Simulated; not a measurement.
## How the surface energy of the (11-20) face (lowest termination tried) of wurtzite BN (high-pressure phase) moves with the method

No measured value is used here.

Problem. Put these levels in order of the surface energy of the (11-20) face (lowest termination tried) that they give for wurtzite BN (high-pressure phase), smallest first: PBE, PBEsol, r²SCAN.

Solution. PBE (2.17 J/m²), r²SCAN (2.39 J/m²), PBEsol (2.55 J/m²)

Computed faces are unreconstructed. Each level is taken at its own relaxed cell. The program's density-functional and Hartree–Fock values are scalar-relativistic unless marked +SOC, with PAW data made under PBE.
